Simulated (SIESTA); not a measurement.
**How far to go with the cutoff of the real-space grid: PbI2 (P3m1, 3 atoms in the cell)**

```xyz
3
Lattice="2.2914 -3.9688 0.0000 2.2914 3.9688 0.0000 0.0000 0.0000 7.0149" Properties=species:S:1:pos:R:3 pbc="T T T"
Pb     0.0000     0.0000     0.0500
I      2.2914     1.3229     1.8800
I      2.2914    -1.3229     5.1349
```

Computed with SIESTA with GGA PBE, numerical atomic orbitals TZP, PseudoDojo PBE standard norm-conserving potentials (rewritten from UPF to PSML).

Base settings: XC.functional = GGA; XC.authors = PBE; potentials = PseudoDojo PBE standard; PAO.BasisSize = TZP; PAO.EnergyShift = 0.01 Ry; MeshCutoff = 400 Ry; kgrid.MonkhorstPack = 2 2 2; OccupationFunction = FD; ElectronicTemperature = 116.05 K; MaxSCFIterations = 150.

The second cell is the first with its lattice scaled by 0.98.

The k-mesh stays at the base's 2 2 2, so the ladder's end is converged at best in this setting alone.

Only quantities that move along the ladder and can be compared are tabulated; the gap is left out on so coarse a k-mesh.

The starting cell has typed, rounded lattice constants, without a prior relaxation at this level. Its lattice was rescaled by up to half a per cent. One atom was moved a little off its site on purpose. Values carry the incompleteness of an atom-centred basis.

| MeshCutoff | free energy less the last step's (meV/atom) | energy of the compressed cell less the first (meV/atom) |
|---|---|---|
| 140 Ry (140 Ry used) | -4.54 | 33.90 |
| 160 Ry (164 Ry used) | -3.14 | 32.87 |
| 200 Ry (202 Ry used) | -1.65 | 33.67 |
| 220 Ry (227 Ry used) | -1.54 | 33.66 |
| 240 Ry (281 Ry used) | -0.83 | 33.56 |
| 320 Ry (359 Ry used) | -0.32 | 33.52 |
| 400 Ry (404 Ry used) | -0.28 | 33.51 |
| 440 Ry (455 Ry used) | -0.16 | 33.44 |
| 480 Ry (512 Ry used) | -0.14 | 33.50 |
| 540 Ry (562 Ry used) | -0.07 | 33.49 |
| 700 Ry (719 Ry used) | -0.04 | 33.49 |
| 960 Ry (1123 Ry used) | 0.00 | 33.49 |

Coarsest MeshCutoff that holds the free energy within 0.5 meV/atom of the last step, with all finer ones: 320 Ry (359 Ry used); the step before is off by 0.83 meV/atom.

Coarsest MeshCutoff that holds the energy of the compressed cell less the first within 0.2 meV/atom of the last step, with all finer ones: 200 Ry (202 Ry used); the step before is off by 0.62 meV/atom.

The energy difference between the two cells stays within 1 meV/atom of the last step's from 140 Ry on, the total only from 240 Ry on: much of the error is common to both cells and cancels.

Left out of this page: 1 run of the series outside the window shown, repeating another row's setting, or not comparable.
